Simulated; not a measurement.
Consider BN in the wurtzite structure (space group P6_3mc, No. 186).

```yaml
crystal:
  lattice:
    - [2.55452, 0.00000, 0.00000]
    - [-1.27726, 2.21228, 0.00000]
    - [0.00000, 0.00000, 4.22456]
  atoms:
    - { symbol: B, position: [0.33333, 0.66667, 0.00019] }
    - { symbol: B, position: [0.66667, 0.33333, 0.50019] }
    - { symbol: N, position: [0.33333, 0.66667, 0.37481] }
    - { symbol: N, position: [0.66667, 0.33333, 0.87481] }
```

Cartesian axes are those of the cell as printed.

All numbers come from plane-wave PAW DFT at the PBE level (unnamed code 420 eV), no spin-orbit coupling.

Modification: uniaxial strain ε_xx = +2.40 %, all other strain components held at zero; the atoms relax in the strained cell.

Question: Predict the stress tensor and what it implies for the stiffness.

Answer: Stress of the strained cell less that of the base (GPa, compression positive):
```
 -20.44    0.00    0.00
   0.00   -2.91    0.00
   0.00    0.00   -1.36
```

Then −Δσ_ii/ε with ε = 0.0240 gives secant stiffness values (nonlinear terms included at this strain): C11 ≈ 852 GPa, C12 ≈ 121 GPa and C13 ≈ 57 GPa.

As a check, the harmonic strain energy −½ V₀ Δσ:ε is 9.1 meV/atom; the computed energy rise is 9.4 meV/atom.

Whether these cells are dynamically stable was not tested.
